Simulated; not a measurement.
**Cs2AgBiBr6, pressure series**

Start from Cs₂AgBiBr₆ (space group Fm-3m, No. 225; a = 10.996 Å).

Cell and atoms are relaxed at each pressure.

Level of theory: Kohn–Sham DFT with the LDA functional, run with PAW and 420 eV plane waves, spin-orbit coupling left out.

```json
[
 {"change": "base", "smallest direct gap": "2.20 eV", "hole mass": "0.15 mₑ along k, 0.62 mₑ across (at X)", "electron mass": "0.36 mₑ along k, 0.24 mₑ across (at L)", "lattice parameter a": "10.996 Å", "width of the top valence band": "1.40 eV"},
 {"change": "pressure −2 GPa", "smallest direct gap": "2.16 eV", "hole mass": "0.18 mₑ along k, 0.71 mₑ across (at X)", "electron mass": "0.35 mₑ along k, 0.24 mₑ across (at L)", "lattice parameter a": "11.271 Å", "width of the top valence band": "1.17 eV"},
 {"change": "pressure −1 GPa", "smallest direct gap": "?", "hole mass": "?", "electron mass": "0.36 mₑ along k, 0.24 mₑ across (at L)", "lattice parameter a": "?", "width of the top valence band": "?"},
 {"change": "pressure 0.3 GPa", "smallest direct gap": "2.20 eV", "hole mass": "0.15 mₑ along k, 0.61 mₑ across (at X)", "electron mass": "0.36 mₑ along k, 0.24 mₑ across (at L)", "lattice parameter a": "10.963 Å", "width of the top valence band": "1.43 eV"},
 {"change": "pressure 0.7 GPa", "smallest direct gap": "2.21 eV", "hole mass": "0.15 mₑ along k, 0.60 mₑ across (at X)", "electron mass": "0.36 mₑ along k, 0.24 mₑ across (at L)", "lattice parameter a": "10.922 Å", "width of the top valence band": "1.47 eV"},
 {"change": "pressure 1.5 GPa", "smallest direct gap": "2.23 eV", "hole mass": "0.14 mₑ along k, 0.58 mₑ across (at X)", "electron mass": "0.37 mₑ along k, 0.24 mₑ across (at L)", "lattice parameter a": "10.847 Å", "width of the top valence band": "1.54 eV"},
 {"change": "pressure 3 GPa", "smallest direct gap": "2.25 eV", "hole mass": "0.13 mₑ along k, 0.55 mₑ across (at X)", "electron mass": "0.37 mₑ along k, 0.24 mₑ across (at L)", "lattice parameter a": "10.726 Å", "width of the top valence band": "1.67 eV"},
 {"change": "pressure 5 GPa", "smallest direct gap": "2.25 eV", "hole mass": "0.12 mₑ along k, 0.52 mₑ across (at X)", "electron mass": "0.38 mₑ along k, 0.23 mₑ across (at L)", "lattice parameter a": "10.589 Å", "width of the top valence band": "1.82 eV"},
 {"change": "pressure 7.5 GPa", "smallest direct gap": "2.25 eV", "hole mass": "0.12 mₑ along k, 0.48 mₑ across (at X)", "electron mass": "0.38 mₑ along k, 0.23 mₑ across (at L)", "lattice parameter a": "10.449 Å", "width of the top valence band": "1.98 eV"},
 {"change": "pressure 10 GPa", "smallest direct gap": "2.23 eV", "hole mass": "0.11 mₑ along k, 0.46 mₑ across (at X)", "electron mass": "0.38 mₑ along k, 0.23 mₑ across (at L)", "lattice parameter a": "10.331 Å", "width of the top valence band": "2.13 eV"}
]
```

### Question
Some entries are withheld; estimate them.

### Answer

- pressure −1 GPa, smallest direct gap: 2.17 eV
- pressure −1 GPa, hole mass: 0.16 mₑ along k, 0.66 mₑ across (at X)
- pressure −1 GPa, lattice parameter a: 11.118 Å
- pressure −1 GPa, width of the top valence band: 1.29 eV

Spin-orbit coupling, missing from the scalar runs, can matter with Bi. Load acts through the strain it causes; cell and atoms are relaxed under it. Effective masses come from finite differences of ±0.01 Å⁻¹. Along k means along the line from Γ to the band edge. Stability against distortions was not tested. Competing high-pressure phases were not computed.
